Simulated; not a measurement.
## Pressure series in CsPbCl3

Start from CsPbCl₃ in the cubic perovskite structure (space group Pm-3m, No. 221; a = 5.736 Å).

Cell and atoms are relaxed at each pressure.

All numbers come from PBE, no spin-orbit coupling.

| case | band gap | volume per atom |
|---|---|---|
| base | 2.21 eV | 37.74 Å³ |
| pressure −2 GPa | ? | 42.60 Å³ |
| pressure −1 GPa | 2.38 eV | ? |
| pressure 3 GPa | 1.75 eV | 33.91 Å³ |
| pressure 7 GPa | 1.22 eV | 30.86 Å³ |
| pressure 15 GPa | 0.33 eV | 27.27 Å³ |
| pressure 30 GPa | zero | 23.57 Å³ |
| pressure 50 GPa | zero | 20.78 Å³ |
| pressure 75 GPa | zero | 18.56 Å³ |
| pressure 100 GPa | zero | 17.09 Å³ |

Task: What belongs in the blanks?

Result: 
- pressure −2 GPa, band gap: 2.55 eV
- pressure −1 GPa, volume per atom: 39.74 Å³

The mesh was chosen for an insulator and is coarse for the gapless case. With Pb present, leaving out spin-orbit coupling can change the band edges. Load acts through the strain it causes; cell and atoms are relaxed under it. Whether these cells are dynamically stable was not tested. No other phases were tried under pressure. The final runs are not spin-polarised. Many cubic perovskites are stable only at high temperature; tilts and polar distortions were not tested. This is not the structure that CsPbCl3 has at room temperature and ambient pressure. The zero or small gap of CsPbCl3 under pressure 30 GPa and CsPbCl3 under pressure 50 GPa can change with the level of theory.
